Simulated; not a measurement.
```xyz
12
Lattice="4.6871 0.0000 0.0000 -2.3436 4.0592 0.0000 0.0000 0.0000 23.0253" Properties=species:S:1:pos:R:3 pbc="T T T"
In     0.0000     0.0000    -0.0027
Sb     0.0000     0.0000     2.8836
In     0.0000     5.4122     3.8449
Sb     0.0000     5.4122     6.7146
In     0.0000     2.7061     7.6746
Sb     0.0000     2.7061    10.5449
In     0.0000     0.0000    11.5100
Sb     0.0000     0.0000    14.3962
In     0.0000     2.7061    15.3576
Sb     0.0000     2.7061    18.2273
In     0.0000     5.4122    19.1873
Sb     0.0000     5.4122    22.0575
```

These are PBE (plane waves to 420 eV, PAW) values and carry that method's errors. Scalar-relativistic, without spin–orbit coupling; with elements this heavy it can move edges by tenths of an eV. Its k-point mesh 12×12×2, Fermi–Dirac width 0.01 eV.

**Question.** Which polytype is this, and how does it compare with the cubic form?

**Answer.** InSb 6H (hcchcc), stacking ACBABC, hexagonality 33 %, space group P6_3mc (a stacking that need not occur in nature); +3.7 meV/atom against 3C, layer spacing over a = 0.8187 (ideal 0.8165).
